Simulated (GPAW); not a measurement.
## A self-consistent single point of HfC (P1, 2 atoms in the cell) with GPAW

Method of the run: PBE, GPAW PAW datasets PBE (gpaw-data 1.0.1) (plane waves; GPAW).

The input file:

```python
from ase import Atoms
from ase.units import GPa
from gpaw import GPAW

atoms = Atoms(['Hf', 'C'],
              cell=[[0.000000, 2.317140, 2.317140],
                    [2.317140, 0.000000, 2.317140],
                    [2.317140, 2.317140, 0.000000]],
              scaled_positions=[[-0.000406, 0.001991, 0.003465],
                                [0.500406, 0.498009, 0.496535]],
              pbc=True)

calc = GPAW(mode={'name': 'pw', 'ecut': 950},
            xc='PBE',
            kpts={'size': (10, 10, 10), 'gamma': True},
            occupations={'name': 'methfessel-paxton', 'width': 0.1, 'order': 0},
            nbands=-10,
            convergence={'forces': 0.001},
            symmetry={'symmorphic': False, 'tolerance': 0.0005},
            maxiter=150)

atoms.calc = calc

energy = atoms.get_potential_energy()
print('Energy (eV):', round(energy, 6))
forces = atoms.get_forces()
print('Forces (eV/Ang):')
print(forces.round(5))
stress = atoms.get_stress()
print('Stress (GPa, Voigt):', (stress / GPa).round(4))
```

The program printed (abridged):

```
Input parameters:
  convergence: {forces: 0.001}
  kpts: {gamma: True,
         size: (10, 10, 10)}
  maxiter: 150
  mode: {ecut: 950,
         name: pw}
  nbands: -10
  occupations: {name: methfessel-paxton,
                order: 0,
                width: 0.1}
  symmetry: {symmorphic: False,
             tolerance: 0.0005}
  xc: PBE

species:
  Hf:
    name: Hafnium
    Z: 72.0
    valence: 12
    core: 60
    charge: 0.0
    file: Hf.PBE.gz

    # Using partial waves for Hf as LCAO basis

  C:
    name: Carbon
    Z: 6.0
    valence: 4
    core: 2
    charge: 0.0
    file: C.PBE.gz

    # Using partial waves for C as LCAO basis

Reference energy: -410913.743391  # eV

Spin-paired calculation

Convergence criteria:
 Maximum [total energy] change in last 3 cyles: 0.0005 eV / valence electron
 Maximum integral of absolute [dens]ity change: 0.0001 electrons / valence electron
 Maximum integral of absolute [eigenst]ate change: 4e-08 eV^2 / valence electron
 Maximum change in the atomic [forces] across last 2 cycles: 0.001 eV/Ang OR
Maximum error relative to the maximum force is below inf
 Maximum number of scf [iter]ations: 150

Symmetries present (total): 1
Symmetries with fractional translations: 0
1000 k-points: 10 x 10 x 10 Monkhorst-Pack grid + [1/20,1/20,1/20]
504 k-points in the irreducible part of the Brillouin zone
       k-points in crystal coordinates                weights
   0:     0.00000000    0.00000000    0.00000000          1/1000
   1:     0.00000000    0.00000000    0.10000000          2/1000
   2:     0.00000000    0.00000000    0.20000000          2/1000
   [... 7 lines left out ...]
          ...
 503:     0.50000000    0.50000000    0.50000000          1/1000

Wave functions: Plane wave expansion
  Cutoff energy: 950.000 eV
  Number of coefficients (min, max): 1639, 1676
  Pulay-stress correction: 0.000000 eV/Ang^3 (de/decut=0.000000)

Occupation numbers: Methfessel-Paxton:
  width: 0.1000  # eV
  order: 0

Eigensolver

Densities:
  Coarse grid: 24*24*24 grid
  Fine grid: 48*48*48 grid
  Total Charge: 0.000000

Density mixing:
  Method: separate
  Backend: pulay
  Linear mixing parameter: 0.05
  old densities: 5
  Damping of long wavelength oscillations: 50

Hamiltonian:
  XC and Coulomb potentials evaluated on a 48*48*48 grid
  External potential:
    NoExternalPotential

XC parameters: PBE with 2 nearest neighbor stencil

Number of atoms: 2
Number of atomic orbitals: 17
Number of bands in calculation: 18
Number of valence electrons: 16
Bands to converge: occupied

Density initialized from atomic densities
  17 bands from LCAO basis set
  1 band from random numbers

Atomic positions and initial magnetic moments

Positions:
   0 Hf     0.012642    0.007088    0.003673    ( 0.0000,  0.0000,  0.0000)
   1 C      2.304498    2.310052    2.313467    ( 0.0000,  0.0000,  0.0000)

Unit cell:
           periodic     x           y           z      points  spacing
  1. axis:    yes    0.000000    2.317140    2.317140    24     0.1115
  2. axis:    yes    2.317140    0.000000    2.317140    24     0.1115
  3. axis:    yes    2.317140    2.317140    0.000000    24     0.1115

  Lengths:   3.276931   3.276931   3.276931
  Angles:   60.000000  60.000000  60.000000

Effective grid spacing dv^(1/3) = 0.1216

     iter     time        total  log10-change:
                         energy   eigst   dens  force
iter:   1 --:--:--   -20.470703
iter:   2 --:--:--   -19.883015   -2.02  -0.85
iter:   3 --:--:--   -18.555628   -1.55  -0.92
iter:   4 --:--:--   -18.560933   -3.13  -1.42
iter:   5 --:--:--   -18.583921   -2.52  -1.56
iter:   6 --:--:--   -18.583618   -4.77  -2.59
iter:   7 --:--:--   -18.582432c  -3.86  -2.70
iter:   8 --:--:--   -18.582289c  -4.81  -3.09
iter:   9 --:--:--   -18.582284c  -5.49  -3.41
iter:  10 --:--:--   -18.582279c  -6.66  -3.86
iter:  11 --:--:--   -18.582279c  -8.81c -4.54c
iter:  12 --:--:--   -18.582279c  -8.67c -4.60c -2.48
iter:  13 --:--:--   -18.582279c  -9.54c -4.70c -2.98
iter:  14 --:--:--   -18.582279c  -8.50c -4.77c -2.60
iter:  15 --:--:--   -18.582279c -10.22c -5.20c -3.61c

Converged after 15 iterations.

Dipole moment: (-0.207329, -0.116253, -0.060254) |e|*Ang

Energy contributions relative to reference atoms: (reference = -410913.743391)

Kinetic:        +22.267291
Potential:      -22.656449
External:        +0.000000
XC:             -17.810623
Entropy (-ST):   -0.001711
Local:           -0.381642
SIC:             +0.000000
--------------------------
Free energy:    -18.583134
Extrapolated:   -18.582279

Showing only first 2 kpts
 Kpt  Band  Eigenvalues  Occupancy
  0     6     12.07824    0.00000
  0     7     12.12337    0.00000
  0     8     12.51223    0.00000
  0     9     12.57444    0.00000

  1     6     11.13145    1.38552
  1     7     11.15281    1.15977
  1     8     12.91905    0.00000
  1     9     12.93151    0.00000

Fermi level: 11.16706

No gap
No difference between direct/indirect transitions
Energy (eV): -18.582279

Forces in eV/Ang:
  0 Hf   -0.21154   -0.11919   -0.06186
  1 C     0.21164    0.11924    0.06188

Stress tensor:
    -0.025519     0.000422     0.000219
     0.000422    -0.024652     0.000122
     0.000219     0.000122    -0.024371
Stress (GPa, Voigt): [-4.0886 -3.9497 -3.9046  0.0196  0.0351  0.0676]
```

The run converged in 15 iterations. GPAW prints stress with tension positive.

At such cutoffs GPAW's stress carries a finite-basis (Pulay) error, which enters relaxed cells too; its log prints stress with tension positive.

The starting cell comes from a database of computed structures (which also holds hypothetical and non-ambient phases and stackings), without a prior relaxation at this level. Its atoms were displaced at random from the sites of space group no. 225. Spin-orbit coupling is off.

Cost on one core of a shared machine: roughly 3 min.
